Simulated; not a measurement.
**CaO, response to strain**

The parent structure is CaO in the rock salt structure (space group Fm-3m, No. 225).

```yaml
crystal:
  lattice:
    - [0.00000, 2.38356, 2.38356]
    - [2.38356, 0.00000, 2.38356]
    - [2.38356, 2.38356, 0.00000]
  atoms:
    - { symbol: Ca, position: [0.00000, 0.00000, 0.00000] }
    - { symbol: O, position: [0.50000, 0.50000, 0.50000] }
```

Cartesian axes are those of the cell as printed.

Strains are applied to the cell and any free atomic positions relax; under biaxial strain the out-of-plane vector relaxes too.

Method: PBEsol, PAW, 420 eV (spin-orbit coupling left out).

Candidates:
(a) biaxial strain −1.67 %, plane normal [111], relaxed out of plane
(b) biaxial strain −1.25 %, plane normal [111], relaxed out of plane
(c) biaxial strain +0.83 %, plane normal [111], relaxed out of plane
(d) biaxial strain +0.42 %, plane normal [111], relaxed out of plane

Notes on the quantities. energy relative to the base: free energy F.

Order them by energy relative to the base, lowest first.

(d) biaxial strain +0.42 %, plane normal [111], relaxed out of plane (+0.3 meV/atom), (c) biaxial strain +0.83 %, plane normal [111], relaxed out of plane (+1.4 meV/atom), (b) biaxial strain −1.25 %, plane normal [111], relaxed out of plane (+3.3 meV/atom), (a) biaxial strain −1.67 %, plane normal [111], relaxed out of plane (+6.0 meV/atom)

Whether these cells are dynamically stable was not tested.
